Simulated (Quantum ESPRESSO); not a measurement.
Input and output of a self-consistent single point for Cs2O (P1, 3 atoms in the cell) (Quantum ESPRESSO).

Method of the run: PBEsol, GBRV 1.5 ultrasoft (PBESOL) pseudopotentials (plane waves; Quantum ESPRESSO).

The change in words: atoms moved at random. Reference geometry:
```
CELL_PARAMETERS angstrom
      2.09897     1.21184     6.69800
     -2.09897     1.21184     6.69800
      0.00000    -2.42368     6.69800
ATOMIC_POSITIONS crystal
  Cs 0.25788 0.25788 0.25788
  Cs 0.74212 0.74212 0.74212
  O  0.00000 0.00000 0.00000
```

Reference input (self-consistent single point, DFT, PBEsol, plane waves, GBRV 1.5 ultrasoft (PBESOL) pseudopotentials): ecutwfc = 40 Ry; ecutrho = 200 Ry; occupations = fixed; potentials = {Cs: cs_pbesol_v1.uspp.F.UPF, O: o_pbesol_v1.2.uspp.F.UPF}; K_POINTS = automatic 8 8 8 0 0 0; nbnd = 16; conv_thr = 1e-09 Ry. This run's input differs from it in these lines:

```diff
@@ -23,5 +23,5 @@
 ATOMIC_POSITIONS angstrom
-Cs    0.00000000    0.00000000    5.18183840
-Cs    0.00000000    0.00000000   14.91215260
-O     0.00000000    0.00000000    0.00000000
+Cs   -0.00976019   -0.00087495    5.15560235
+Cs    0.03386260    0.00008119   14.94073295
+O    -0.02410241    0.00079375   -0.00234430
 K_POINTS automatic
@@ -29,5 +29,5 @@
 CELL_PARAMETERS angstrom
-   2.09896499     1.21183800     6.69799700
-  -2.09896499     1.21183800     6.69799700
-   0.00000000    -2.42367601     6.69799700
+   2.09896500     1.21183800     6.69799700
+  -2.09896500     1.21183800     6.69799700
+   0.00000000    -2.42367600     6.69799700
```

The program printed (abridged):

```
     Self-consistent Calculation

     iteration #  1     ecut=    40.00 Ry     beta= 0.70

     total energy              =    -157.27159263 Ry
     estimated scf accuracy    <       1.47335371 Ry

     iteration #  2     ecut=    40.00 Ry     beta= 0.70

     total energy              =    -155.61864047 Ry
     estimated scf accuracy    <      19.77040634 Ry

     iteration #  3     ecut=    40.00 Ry     beta= 0.70

     total energy              =    -158.15777422 Ry
     estimated scf accuracy    <       0.36198110 Ry

   [... 8 blocks of this kind left out ...]

     iteration # 12     ecut=    40.00 Ry     beta= 0.70

     total energy              =    -158.10472686 Ry
     estimated scf accuracy    <       0.00000025 Ry

     iteration # 13     ecut=    40.00 Ry     beta= 0.70
     End of self-consistent calculation

     Number of k-points >= 100: set verbosity='high' to print the bands.

     highest occupied, lowest unoccupied level (ev):     5.8619    6.7975

!    total energy              =    -158.10472690 Ry
     estimated scf accuracy    <          2.7E-10 Ry

     convergence has been achieved in  13 iterations

     Forces acting on atoms (cartesian axes, Ry/au):

     atom    1 type  1   force =     0.00017641    0.00004337    0.01361441
     atom    2 type  1   force =    -0.00132606    0.00006533   -0.01397597
     atom    3 type  2   force =     0.00114965   -0.00010870    0.00036156

     Total force =     0.019594     Total SCF correction =     0.000003

          total   stress  (Ry/bohr**3)                   (kbar)     P=      -13.89
  -0.00009249   0.00000211  -0.00000533          -13.61        0.31       -0.78
   0.00000211  -0.00009264   0.00000011            0.31      -13.63        0.02
  -0.00000533   0.00000011  -0.00009810           -0.78        0.02      -14.43

   JOB DONE.
```

The run converged in 13 iterations. Against the reference run the free energy goes up by 5.7 meV/atom, the pressure goes from -1.06 to -1.39 GPa, the largest force goes from 0.234 to 0.361 eV/Å and the gap on the mesh moves little (0.935 to 0.936 eV). The full log also holds: “c_bands:  1 eigenvalues not converged”.

The starting cell comes from a database of computed structures (which also holds hypothetical and non-ambient phases and stackings), without a prior relaxation at this level. For this run, on top of that: atoms moved at random.

Cost on one core of a shared machine: roughly 6 min.
